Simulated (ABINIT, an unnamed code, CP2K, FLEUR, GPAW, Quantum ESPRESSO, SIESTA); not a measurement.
## SiOs (P2_13, 8 atoms in the cell) computed with different codes at matched settings

Self-consistent single point, at a second geometry (lattice scaled by 0.98). First geometry:

```yaml
crystal:
  lattice:
    - [4.76599, 0.00000, 0.00000]
    - [0.00000, 4.76599, 0.00000]
    - [0.00000, 0.00000, 4.76599]
  atoms:
    - { symbol: Si, position: [0.16476, 0.33524, 0.66476] }
    - { symbol: Si, position: [0.33524, 0.66476, 0.16476] }
    - { symbol: Si, position: [0.66476, 0.16476, 0.33524] }
    - { symbol: Si, position: [0.83524, 0.83524, 0.83524] }
    - { symbol: Os, position: [0.87717, 0.62283, 0.37717] }
    - { symbol: Os, position: [0.62283, 0.37717, 0.87717] }
    - { symbol: Os, position: [0.37717, 0.87717, 0.62283] }
    - { symbol: Os, position: [0.12283, 0.12283, 0.12283] }
```

Shared settings, as the unnamed code writes them: kpoints.mp_grid.grid = 6 6 6; scf.occupations.method = fixed. Potentials and cutoffs stand in the table.

```
code                                                                                                                                 model  ΔF from the first geometry (meV/atom)  pressure (GPa)  largest force (eV/Å)  gap on the mesh (eV)         cutoff
----------------  ------------------------------------------------------------------------------------------------------------------------  -------------------------------------  --------------  --------------------  --------------------  -------------
GPAW                                                                         LDA (Perdew-Wang 92), GPAW PAW datasets LDA (gpaw-data 1.0.1)                                    8.0           11.47                 0.556                 0.539         600 eV
ABINIT                                                                                                  LDA (PW92), PAW (JTH v2.0 LDA PAW)                                   12.1           12.42                 0.542                 0.550          20 Ha
unnamed                                                                                                LDA (PW92), PAW files made with PBE                                   10.4           11.91                 0.539                 0.546         420 eV
Quantum ESPRESSO                                                                       LDA (PZ), GBRV 1.5 ultrasoft (LDA) pseudopotentials                                   10.4           11.88                 0.538                 0.551          40 Ry
CP2K                                                  LDA (Pade form), GPW, DZVP-MOLOPT-SR-GTH basis, GTH-PADE potentials (GTH_POTENTIALS)                                  -47.8           -0.08                 0.219                 0.702    grid 500 Ry
SIESTA            LDA PW92, numerical atomic orbitals TZP, PseudoDojo LDA standard norm-conserving potentials (rewritten from UPF to PSML)                                   10.0           12.09                 0.580                 0.542    grid 350 Ry
FLEUR                                                         LDA (Perdew-Zunger), all-electron FLAPW (FLEUR), scalar-relativistic valence                                   14.1               –                 0.579                 0.543  Kmax 4 1/bohr
```

Size of the force on each atom (eV/Å): Sizes of forces hide their directions.

```csv
code,Si1,Si2,Si3,Si4,Os5,Os6,Os7,Os8
GPAW,0.253,0.253,0.253,0.253,0.556,0.556,0.556,0.556
ABINIT,0.270,0.270,0.270,0.270,0.542,0.542,0.542,0.542
unnamed code,0.273,0.273,0.273,0.273,0.539,0.539,0.539,0.539
Quantum ESPRESSO,0.275,0.275,0.275,0.275,0.538,0.538,0.538,0.538
CP2K,0.022,0.022,0.022,0.022,0.219,0.219,0.219,0.219
SIESTA,0.191,0.191,0.191,0.191,0.580,0.580,0.580,0.580
FLEUR,0.289,0.289,0.289,0.289,0.579,0.579,0.579,0.579
```

A dash marks a value that a program does not give, or that is left out as unsure.

Gaps are read on the mesh.

On the unnamed code's run: spin-orbit coupling is off.

The spread over the programs that give each value: ΔF from the first geometry within 61.9 meV/atom; pressure within 12.50 GPa; largest force within 0.361 eV/Å; gap on the mesh within 0.163 eV.

CP2K and SIESTA use small atom-centred bases, whose incompleteness enters pressures, forces and empty levels differently from a plane-wave cutoff. FLEUR treats all electrons, but the usual bases taken here (sphere radii, linearisation, local orbitals, empty states) were not tested for convergence, so the values are no reference for the others. The unnamed code's pressure is given at a fixed set of plane waves, as the other plane-wave codes print theirs; with its correction for the finite basis it is 11.98 GPa. The same LDA comes in different parametrisations, which differ slightly. In the pressure, CP2K (by 11.97) lies more than 1 GPa from the median of the plane-wave programs. In the gap, CP2K (by 0.154) lies more than 0.12 eV from the median of the plane-wave programs. In the force vectors, CP2K (by 0.322) and SIESTA (by 0.080) lie more than 0.08 eV/Å from the median of the plane-wave programs.

The starting cell comes from a database of computed structures (which also holds hypothetical and non-ambient phases and stackings), without a prior relaxation at this level. For this run, on top of that: lattice scaled by 0.98.

Left out of this page: Elk (unsound by tests on forces, stress, charge or solver warnings).

Keys are those of the unnamed code.
